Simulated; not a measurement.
Consider a (110) superlattice of 5 layers of GaAs and 1 of ZnSe (both in the zinc blende type), in-plane lattice that of GaAs; the cell holds Ga5As5Zn1Se1; the substrate's cell, relaxed on its own mesh, departs from cubic by 0.1 %.

Calculation: PBE (plane waves to 420 eV, PAW). Spin–orbit coupling is left out; PBE gaps are too small against experiment. Its k-point mesh 8×6×3, Fermi–Dirac width 0.01 eV.

Problem. Predict its period and gap.

Solution. The period comes out as 12.22 Å. The in-plane lattice vector is 4.064 Å and the PBE gap of the superlattice over the mesh and listed points off it is 0.25 eV.
